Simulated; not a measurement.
Start from Rb in the bcc (W type) structure (space group Im-3m, No. 229; a = 5.5751 Å).

The change: Sr takes the place of Rb on all its sites; the structure is relaxed again.

Levels (PAW): PBEsol (420 eV, no SOC); r2SCAN (500 eV, without spin-orbit coupling).

The geometry is relaxed with PBEsol.

```
Item               Value
---------------  -------
PBEsol pressure  0.0 GPa
```

Task: How does going to r2SCAN change the pressure?

Result: The pressure goes from zero to 1.1 GPa.

Single points use the geometry relaxed with PBEsol. Their cutoffs differ, which shifts pressures a little. Stability against distortions was not tested. The final runs are not spin-polarised. This is not the structure that Sr has at room temperature and ambient pressure.
